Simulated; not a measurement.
Band offsets of KBr less NaI at a (001) junction, both in the rock salt type on the lattice of KBr, plain interfaces, from a 8/10 superlattice relaxed at PBE. Every level ran on that geometry; hybrids on coarser meshes.

Levels used, each named beside its values: PBE (plane waves to 420 eV, PAW); r2SCAN (plane waves to 500 eV, PAW); HSE06 (plane waves to 420 eV, PAW); HSE06 with spin-orbit coupling (plane waves to 420 eV, PAW). Geometries and values that name no level are of the first. Values not marked SOC have no spin–orbit coupling; PBE gaps are too small against experiment. Its k-point mesh 5×5×1, Fermi–Dirac width 0.01 eV. HSE06 ran on meshes of its own (4×4×3, 4×4×1); its edges and gaps are taken over the mesh and over extra points off it, mostly where PBE has its edges.

```
level                     valence offset (eV)  conduction offset (eV)  alignment
------------------------  -------------------  ----------------------  ---------
PBE                                     -1.02                   -0.18    type II
r2SCAN                                  -1.09                   -0.37    type II
HSE06 edges, PBE line-up                  [?]                     [?]        [?]
HSE06                                     [?]                     [?]          –
HSE06+SOC                                 [?]                     [?]        [?]
```

Question: Some entries are withheld; supply them.

Answer: 
- HSE06 edges, PBE line-up, valence offset (eV): -1.19
- HSE06 edges, PBE line-up, conduction offset (eV): -0.20
- HSE06 edges, PBE line-up, alignment: type II
- HSE06, valence offset (eV): -1.22
- HSE06, conduction offset (eV): -0.23
- HSE06+SOC, valence offset (eV): -1.40
- HSE06+SOC, conduction offset (eV): -0.22
- HSE06+SOC, alignment: type II

Against the last row, PBE's valence offset differs by +0.38 eV and its conduction offset by +0.04 eV (PBE less that row).
